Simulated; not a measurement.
Starting structure for the (100) surface of rock-salt TiN, Ru on all Ti sites of the top plane (bottom of the slab: a bare face, its two planes held).

```yaml
crystal:
  lattice:
    - [3.00301, 0.00000, 0.00000]
    - [0.00000, 3.00301, 0.00000]
    - [0.00000, 0.00000, 27.00000]
  atoms:
    - { symbol: N, position: [0.00000, 0.00000, 0.30494] }
    - { symbol: Ti, position: [0.50000, 0.50000, 0.30494] }
    - { symbol: N, position: [0.50000, 0.50000, 0.38359] }
    - { symbol: Ti, position: [0.00000, 0.00000, 0.38359] }
    - { symbol: N, position: [0.00000, 0.00000, 0.46223] }
    - { symbol: Ti, position: [0.50000, 0.50000, 0.46223] }
    - { symbol: N, position: [0.50000, 0.50000, 0.54088] }
    - { symbol: Ti, position: [0.00000, 0.00000, 0.54088] }
    - { symbol: N, position: [0.00000, 0.00000, 0.61953] }
    - { symbol: Ti, position: [0.50000, 0.50000, 0.61953] }
    - { symbol: N, position: [0.50000, 0.50000, 0.69506] }
    - { symbol: Ru, position: [0.00000, 0.00000, 0.69506] }
```

All values below come from PBE (plane waves to 420 eV, PAW).

Set-up: 12 atoms, 10.5 Å thick at the start with caps and adatoms (thin: gaps and levels are the slab's own); mesh 12x12x1; 0.1 eV smearing; dipole correction on; 4 atoms held, the rest relaxed; symmetry of the start imposed; no spin, no spin-orbit, no U. Held atoms (counted from 1): 1, 2, 3, 4.

### Question
Which atoms move most when this structure relaxes, how far, and what energy is gained?

### Answer
the energy falls by 0.20 eV. In PBE it lies 0.52 eV a 1x1 cell over the lowest computed structure of the same composition (Ru on all Ti sites of the second plane). Moves over a fifth of the largest (Å, atoms counted from 1):

| atom | Δx | Δy | Δz |
|---|---|---|---|
| N11 | 0.00 | 0.00 | 0.25 |
| Ti10 | 0.00 | 0.00 | 0.12 |

Path of the relaxation:

| step | E − E_final (eV) | largest force component (eV/Å) |
|---|---|---|
| 1 | 0.197 | 1.052 |
| 2 | 0.068 | 0.674 |
| 3 | 0.008 | 0.303 |
| 4 | 0.002 | 0.094 |
| 5 | 0.000 | 0.038 |
| 6 | 0.000 | 0.024 |
| 7 | 0.000 | 0.004 |
